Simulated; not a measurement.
The parent structure is BeS in the zinc blende structure (space group F-43m, No. 216; a = 4.8380 Å). Axes: x, y, z lie along the cube axes.

Levels (PAW): PBEsol (420 eV, scalar-relativistic without spin-orbit coupling); r2SCAN (500 eV, no spin-orbit coupling).

Its gap is 2.91 eV with PBEsol and 3.55 eV with r2SCAN.

The change: the cell is compressed by 3.27 % along z with no lateral relaxation, atoms relaxed at fixed cell.

With PBEsol the gap becomes 2.54 eV.

Question: If the r2SCAN correction stayed the same, what would the r2SCAN gap be, and what does the r2SCAN run give?

Answer: A rigid correction of +0.64 eV gives 3.18 eV. The r2SCAN run gives 3.17 eV, so the two effects roughly add.

Single points use the geometry relaxed with PBEsol. The cells carry an imposed strain or load. No phonon test of stability was made.
